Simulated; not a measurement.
# Point defects in TiTe2

Base system: a 9-atom supercell of TiTe2 in the CdI2 type structure (space group P-3m1, No. 164; layered, stacked along the Cartesian z axis) at its relaxed geometry.

```xyz
9
Lattice="5.4266 -3.1331 0.0000 0.0000 6.2661 0.0000 -1.8089 -3.1331 6.2248" Properties=species:S:1:pos:R:3 pbc="T T T"
Ti     0.0000     0.0000     0.0000
Ti     3.6178     0.0000     0.0000
Ti     1.8089     3.1331     0.0000
Te     0.0000     2.0887     1.7298
Te     3.6178     2.0887     1.7298
Te     1.8089    -1.0444     1.7298
Te     1.8089     1.0444     4.4950
Te     0.0000    -2.0887     4.4950
Te     3.6178    -2.0887     4.4950
```

One neutral defect a cell, atoms relaxed at fixed cell.

All numbers come from Kohn–Sham DFT with the PBEsol-D3(BJ) functional, run with PAW and 420 eV plane waves, without spin-orbit coupling.

| change | largest displacement of a host atom from its site in the perfect cell | pressure |
|---|---|---|
| perfect supercell | – | 0.0 GPa |
| Se on a Te site | [?] | [?] |
| Ti interstitial (started 2.50 Å from the nearest host atom), symmetric start | 0.14 Å | 5.4 GPa |
| Ti put on a Te site (antisite); in relaxing it moved far off that site, towards the gap between the layers | 0.09 Å | -2.6 GPa |
| Te on a Ti site (antisite), symmetric start | 0.18 Å | 6.7 GPa |
| Te vacancy, symmetric start | 0.26 Å | 0.8 GPa |

**Question.** Some entries are withheld; estimate them.

**Answer.** 
- Se on a Te site, largest displacement of a host atom from its site in the perfect cell: 0.07 Å
- Se on a Te site, pressure: -1.4 GPa

In so small a cell the defect repeats every few ångströms: this is an ordered compound, not a dilute defect. Defects with a symmetric start kept the site's symmetry and may sit on a saddle; the others started slightly shaken. The final runs are not spin-polarised.
